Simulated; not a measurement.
A structure of In-slab on WSe2 (a run towards one local minimum of the spacing) (WSe2 trigonal-prismatic (1H); the planes next to the gap being Se below and In above; layers strained to one cell) off equilibrium:

```
CELL_PARAMETERS angstrom
      3.28548     0.00000     0.00000
     -1.64274     2.84531     0.00000
      0.00000     0.00000    32.40100
ATOMIC_POSITIONS crystal
  Se 0.66667 0.33333 0.27777
  W  0.33333 0.66667 0.32962
  Se 0.66667 0.33333 0.38147
  In 0.00000 0.00000 0.47097
  In 0.66667 0.33333 0.55472
  In 0.33333 0.66667 0.63847
  In 0.00000 0.00000 0.72222
```

The numbers are results of PBE (plane waves to 420 eV, PAW), not measurements. Scalar-relativistic, without spin–orbit coupling. Its k-point mesh 15×15×1, Fermi–Dirac width 0.05 eV. A dipole correction is on.

What forces act on the atoms (eV/Å, in the order given)?


| atom | Fx | Fy | Fz |
|---|---|---|---|
| Se1 | 0.000 | 0.000 | -0.239 |
| W2 | 0.000 | 0.000 | -0.174 |
| Se3 | 0.000 | 0.000 | 0.171 |
| In4 | 0.000 | 0.000 | 0.098 |
| In5 | 0.000 | 0.000 | 0.159 |
| In6 | 0.000 | 0.000 | -0.116 |
| In7 | 0.000 | 0.000 | 0.101 |
